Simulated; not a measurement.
An input (PBE/PAW, no spin-orbit coupling):

Input:
```yaml
crystal:
  lattice:
    - [0, 2.078941729, 2.110125855]
    - [2.078941729, 0, 2.110125855]
    - [2.078941729, 2.078941729, 0]
  atoms:
    - { symbol: Au, position: [0, 0, 0] }
basis: { ecutwfc: 420, ecutrho_ratio: 4, xc_grid: 2, fft_grid_basis: typed }
kpoints: { mp_grid: { grid: [27, 27, 27] } }
hamiltonian:
  xc: pbe
  dispersion: none
  pseudopotentials: { kind: paw }
scf: { occupations: { method: fermi_dirac, width: 0.1 }, convergence: { dr2_threshold: 0.0000000001 } }
relax: { f_tol: 0.005, max_steps: 50 }
output: { forces: true, stress: true }
checkpoint: { write: state.ck, write_every: 1000 }
```

Which symmetry and how many k-points will the program report, and about how many plane waves at Γ?

Space group I4/mmm (ITA 139) with 16 operations, k-points 1470 of 19683, and 339 plane waves at Γ.

And the final pressure?

-1.98 GPa (compression positive).

The cells carry an imposed strain or load. Whether these cells are dynamically stable was not tested. The cell was made from Au in the fcc (Cu type) structure (space group Fm-3m, No. 225) by this change: uniaxial strain ε_zz = +1.50 %.
